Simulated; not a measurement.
Starting structure for a slab of composition TiSi (16 atoms a cell, 8.9 Å from the lowest to the highest atom), built from the crystal TiSi of space group 62, at the in-plane lattice given. The atoms free to relax were first shifted slightly off their crystal sites, so the energy gained and the moves include undoing these shifts, not the surface's relaxation alone.

```xyz
16
Lattice="3.6317 0.0000 0.0000 0.0000 6.5122 0.0000 0.0000 0.0000 28.0000" Properties=species:S:1:pos:R:3 pbc="T T T"
Ti     2.7238     2.1120     9.3623
Ti     0.9079     4.4002     8.0818
Ti     0.8963     1.1221    11.8306
Ti     2.7238     5.3682    10.5785
Si     2.7178     2.9766    11.9589
Si     0.9079     3.5422    10.4967
Si     0.9079     0.2861     9.4441
Si     2.7238     6.2261     8.0000
Ti     2.6942     2.0871    14.3399
Ti     0.9039     4.4088    13.0949
Ti     0.9352     1.1741    16.8800
Ti     2.7439     5.3774    15.5687
Si     2.7085     2.9455    16.9049
Si     0.8788     3.5185    15.4761
Si     0.9060     0.2966    14.4587
Si     2.7518     6.2561    13.0201
```

Method: PBE (plane waves to 420 eV, PAW).

Slab: 16 atoms; k 8x5x1, smearing 0.1 eV, dipole-corrected; atoms 1, 2, 4, 6, 7 and 8 held, the rest relaxed; no symmetry held; no spin, no spin-orbit, no U.

Task: Give the relaxed structure and the energy gained.

Result: the energy falls by 0.23 eV. Largest moves (Å, atoms counted from 1):

```csv
atom,Δx,Δy,Δz
Si13,0.02,0.09,0.19
Si14,0.03,0.03,0.16
Ti11,-0.03,-0.05,-0.12
Ti9,0.03,0.03,0.06
Ti10,0.00,-0.03,0.05
Si16,-0.03,-0.04,-0.02
Ti12,-0.02,0.04,0.01
Si15,0.00,-0.01,-0.03
Ti3,0.01,0.01,0.02
```

Path of the relaxation:

```json
[
 {"step": "1", "E − E_final (eV)": "0.232", "largest force component (eV/Å)": "1.055"},
 {"step": "2", "E − E_final (eV)": "0.032", "largest force component (eV/Å)": "0.490"},
 {"step": "3", "E − E_final (eV)": "0.002", "largest force component (eV/Å)": "0.101"},
 {"step": "4", "E − E_final (eV)": "0.000", "largest force component (eV/Å)": "0.025"}
]
```
